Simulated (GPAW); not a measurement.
**σxx against uniaxial strain in rock-salt HfC (space group 225): C11 (GPAW, PBE)**

```
HfC
1.0
    0.00000     2.32962     2.32962
    2.29467     0.00000     2.32962
    2.29467     2.32962     0.00000
Hf C
1 1
Direct
  0.00000   0.00000   0.00000
  0.50000   0.50000   0.50000
```

Method: PBE, GPAW PAW datasets PBE (gpaw-data 1.0.1) (plane waves; GPAW). Settings: mode = pw; ecut = 1040 eV; xc = PBE; kpts = 24 24 24; mesh shift (steps) = 0 0 0; occupations.name = fermi-dirac; occupations.width = 0.05 eV; nbands = -8; convergence.density = 1e-06 e/electron; convergence.energy = 1e-06 eV/electron; symmetry.symmorphic = false; symmetry.tolerance = 0.0005; maxiter = 100. The cell above is the first row's. The rows stretch one cube axis (x) by the strain ε and hold the other two. Stress is positive in tension. In all rows fractional positions and the k mesh are held.

```
ε (%)  σxx (GPa)
-----  ---------
-1.5       -8.23
-1.0       -5.30
-0.5       -2.54
0.0         0.08
0.5         2.56
1.0         4.91
1.5         7.12
2.0            ?
```

The 7 complete rows are fitted with a parabola, σxx against ε. Least squares gives σxx = 0.082 + 5.1121·ε - 0.2824·ε². Residuals (row less fit): -0.008, 0.013, 0.005, -0.002, -0.007, -0.002, 0.005; standard error 0.009 (degrees of freedom: 4). The slope at ε = 0, 5.1121 GPa per cent, gives C11 ≈ 100 × 5.1121 = 511 GPa, for the static lattice.

**Question.** Predict the withheld σxx at ε = 2.0 from the fit, and compare with the calculation.

**Answer.** σxx = 0.082 + 5.1121 × 2.0 - 0.2824 × 2.0² = 9.177 GPa. The calculation gives 9.21 GPa, 0.033 GPa above the prediction (0.2 % of the range of σxx in the table). The row lies outside the fitted rows, so this is an extrapolation. From the scatter of the fitted rows alone, a prediction at this place has a standard error of 0.017 GPa, so the miss is 1.9 times that.

Carrying the step between the two nearest rows on in a straight line would have given 9.33, off by 0.12; series whose last step already gives the withheld value aren't shown. The reference cell has the volume at which an earlier scan in this program and functional put its minimum by a fit. The runs keep the symmetry of the cell, so they don't test it for distortions. The unstrained cell stands at a pressure of -0.08 GPa, and the constants belong to that pressure. By symmetry this strain leaves no force on the atoms; the largest in the rows is 0.000 eV/Å. Spin-orbit coupling is off. Without a gap such slopes are sensitive to mesh and smearing. Cutoffs and mesh are single choices, not tested for convergence of this quantity. Series with a scatter that would blur these digits, or in which a gap closes, are not shown. Strain series were run only where this level's volume lies within 10 % of a first guess from the measured size.
